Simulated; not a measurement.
The parent structure is Hf in the hcp (Mg type) structure (space group P6_3/mmc, No. 194; a = 3.2040 Å, c = 5.0726 Å; relaxed with 0.1 eV smearing). Axes: x lies along a and z along c of the hexagonal cell.

Computed with Kohn–Sham DFT with the PBE functional, run with PAW and 420 eV plane waves, without spin-orbit coupling.

Strains are applied to the cell and any free atomic positions relax; under biaxial strain the out-of-plane vector relaxes too.

One change was made to it. Results:

```tsv
quantity	base	after
pressure (mean of the normal stresses, compression positive)	0.0 GPa	0.9 GPa
shortest interatomic distance	3.139 Å	3.141 Å
band gap	zero	zero
```

**Question.** What was done to the base?
A. biaxial strain −3.36 %, plane normal [001], relaxed out of plane
B. uniaxial strain ε_xx = −1.40 %
C. biaxial strain −0.65 %, plane normal [001], relaxed out of plane

**Answer.** C, biaxial strain −0.65 %, plane normal [001], relaxed out of plane. For comparison, the pressure in the other runs: uniaxial strain ε_xx = −1.40 % gives 1.5 GPa; biaxial strain −3.36 %, plane normal [001], relaxed out of plane gives 4.9 GPa.

No phonon test of stability was made. The final runs are not spin-polarised.
